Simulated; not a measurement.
**Hypothetical fluorite YbSi2 under a change: 2 layers**

Start from YbSi2 in the fluorite structure (space group Fm-3m, No. 225; a = 6.457 Å; a hypothetical phase, not in the database extracts checked). Axes: x, y, z lie along the cube axes.

It is then changed as follows: a free-standing slab of 2 layers (6 atoms, 3 a layer) is cut normal to [111], with 15 Å of vacuum and the in-plane cell held at bulk. The atoms are then relaxed, and the slab does not keep the fluorite stacking: the outer Si atoms move 1.61 Å inward, through the Yb planes, leaving Yb outermost on both faces.

Method: PBE, PAW, cutoff 420 eV, no spin-orbit coupling, earlier PAW set. Γ-centred 12×12×1 mesh, Fermi–Dirac width 0.05 eV, for the changed cell.

Layer's space group (with vacuum): P-3m1 (No. 164)
Shortest interatomic distance: 4.488 bohr (base 5.284 bohr)
Band gap: zero (base zero)
Thickness between the outermost nuclei: 4.79 Å

Final structure:

```
CELL_PARAMETERS angstrom
      4.56603     0.00000     0.00000
      2.28301     3.95430     0.00000
      0.00000     0.00000    20.59222
ATOMIC_POSITIONS crystal
  Si 0.66667 0.16667 0.44233
  Yb 0.33333 0.83333 0.38358
  Si 0.00000 0.50000 0.46965
  Si 0.33333 0.83333 0.53035
  Yb 0.00000 0.50000 0.61642
  Si 0.66667 0.16667 0.55767
```

The state of the 4f shell was not checked for lower solutions. Stability against distortions was not tested. Seeded moments were not kept for the base. All final runs are without spin polarisation.
